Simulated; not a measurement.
Base system: MoSe₂ in the 2H-MoS2 type structure (space group P6_3/mmc, No. 194; a = 3.3054 Å, c = 13.0957 Å; layered, stacked along the Cartesian z axis).

Level of theory: r2SCAN+rVV10 (plane waves to 500 eV, PAW, no spin-orbit coupling).

For the base:

| Property | Result |
|---|---|
| Hole mass | 1.2 mₑ along c, 0.83 mₑ across (at Γ) |
| Valence-band top at Γ | 0.00, -0.98, -1.03 eV |

Modification: the cell is scaled by 0.9729 in all directions; the atoms relax in the strained cell.

Q: How does this affect the hole mass?

A: The hole mass goes from 1.2 mₑ along c, 0.83 mₑ across (at Γ) to 1.2 mₑ along c, 0.87 mₑ across (at Γ).

Q: What does the calculation give for the largest internal atomic displacement after the change?

A: The largest internal atomic displacement is 0.069 Å.

Q: How does this affect the energy relative to the base?

A: The energy goes up by 29 meV/atom.

Q: How does this affect the valence-band top at Γ?

A: The valence-band top at Γ (three highest levels, from the VBM) goes from 0.00, -0.98, -1.03 eV to 0.00, -0.85, -1.35 eV.

The levels and masses belong to the bands next to the band gap. Effective masses come from finite differences of ±0.01 Å⁻¹. No phonon test of stability was made.

The program is a quantum-chemistry and plane-wave code.
